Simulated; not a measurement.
# A computed series for Si: response to strain

Consider Si in the diamond structure (space group Fd-3m, No. 227).

```yaml
crystal:
  lattice:
    - [0.00000, 2.71688, 2.71688]
    - [2.71688, 0.00000, 2.71688]
    - [2.71688, 2.71688, 0.00000]
  atoms:
    - { symbol: Si, position: [0.00000, 0.00000, 0.00000] }
    - { symbol: Si, position: [0.25000, 0.25000, 0.25000] }
```

Cartesian axes are those of the cell as printed.

Strains are applied to the cell and any free atomic positions relax.

The values are results of plane-wave PAW DFT at the PBEsol level (unnamed code 420 eV), without spin-orbit coupling, not measurements.

Candidates:
(a) tensor shear ε_xy = +0.29 %
(b) tensor shear ε_xy = +0.86 %
(c) tensor shear ε_xy = +2.00 %
(d) tensor shear ε_xy = +1.71 %
(e) tensor shear ε_xy = +0.57 %

For the base:

| Item | Result |
|---|---|
| Band gap | 0.47 eV |

Problem. Order them by band gap, highest first.

Solution. (a) tensor shear ε_xy = +0.29 % (0.44 eV), (e) tensor shear ε_xy = +0.57 % (0.41 eV), (b) tensor shear ε_xy = +0.86 % (0.36 eV), (d) tensor shear ε_xy = +1.71 % (0.18 eV), (c) tensor shear ε_xy = +2.00 % (0.11 eV)

No phonon test of stability was made. The zero or small gap of Si under tensor shear ε_xy = +2.00 % and Si under tensor shear ε_xy = +1.71 % can change with the level of theory.
